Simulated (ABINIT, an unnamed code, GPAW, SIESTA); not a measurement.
**One structure in several programs: GaSn3 (Fm-3m, 4 atoms in the cell)**

Self-consistent single point.

```yaml
crystal:
  lattice:
    - [0.00000, 3.70595, 3.70595]
    - [3.70595, 0.00000, 3.70595]
    - [3.70595, 3.70595, 0.00000]
  atoms:
    - { symbol: Ga, position: [0.00000, 0.00000, 0.00000] }
    - { symbol: Sn, position: [0.25000, 0.25000, 0.25000] }
    - { symbol: Sn, position: [0.75000, 0.75000, 0.75000] }
    - { symbol: Sn, position: [0.50000, 0.50000, 0.50000] }
```

Shared settings, as the unnamed code writes them: kpoints.mp_grid.grid = 9 9 9; scf.occupations.method = fermi_dirac; scf.occupations.width = 0.136 eV. Potentials and cutoffs stand in the table.

```csv
code,model,pressure (GPa),cutoff
SIESTA,"GGA PBEsol, numerical atomic orbitals DZP, PseudoDojo PBEsol standard norm-conserving potentials (rewritten from UPF to PSML)",-1.64,grid 350 Ry
unnamed code,"PBEsol, PAW files made with PBE",-1.64,420 eV
ABINIT,"PBEsol, PAW (JTH v2.0 PBE PAW, files made for PBE)",-1.67,40 Ry
GPAW,"PBEsol, GPAW PAW datasets PBEsol (made by gpaw-setup)",-1.87,600 eV
```

The spread over the programs that give each value: pressure within 0.23 GPa. The programs don't treat the same electrons: GPAW's run has 45 valence electrons in the cell, with the Ga 3d shell frozen in the core, and the other three have 55, with that shell in the valence.

SIESTA uses small atom-centred bases, whose incompleteness enters pressures, forces and empty levels differently from a plane-wave cutoff. The unnamed code's pressure is given at a fixed set of plane waves, as the other plane-wave codes print theirs.

The starting cell comes from a database of computed structures (which also holds hypothetical and non-ambient phases and stackings), without a prior relaxation at this level.

Left out of this page: Elk and FLEUR (not drawn, or without a comparable value).

Keys are those of the unnamed code.
